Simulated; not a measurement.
Base system: BaTiO$_{3}$ (space group P4mm, No. 99; a = 3.973 Å, c = 4.112 Å).

Computed with r2SCAN (PAW, spin-orbit coupling left out), earlier PAW set.

Carriers are added at fixed cell with a uniform background, and the atoms are relaxed; the Fermi–Dirac width is that of 300 K.

One change was made to it. Results:

The gap between the host's bands rises by 1.40 eV to 3.63 eV; the Fermi level relative to the doped band's edge (positive inside the band; to 0.05 eV) comes out as +1.10 eV; the gap character is indirect, A → Γ.

### Question
What was done to the base?
A) holes 1.0×10^22 cm⁻³
B) electrons 2.0×10^22 cm⁻³
C) holes 2.0×10^21 cm⁻³

### Answer
B, electrons 2.0×10^22 cm⁻³. On relaxation the atoms lose the polar distortion (P4mm becomes P4/mmm), so the change of gap includes that of the structure. For comparison, the Fermi level from band edge in the other runs: holes 1.0×10^22 cm⁻³ gives +0.35 eV; holes 2.0×10^21 cm⁻³ gives +0.20 eV.

Charged cell with a jellium background: band edges are those of the host's band count, energies are not comparable with the neutral cell, and many-body gap narrowing is missing. No phonon test of stability was made. The final runs are not spin-polarised. k-point labels follow each cell's own Brillouin zone.
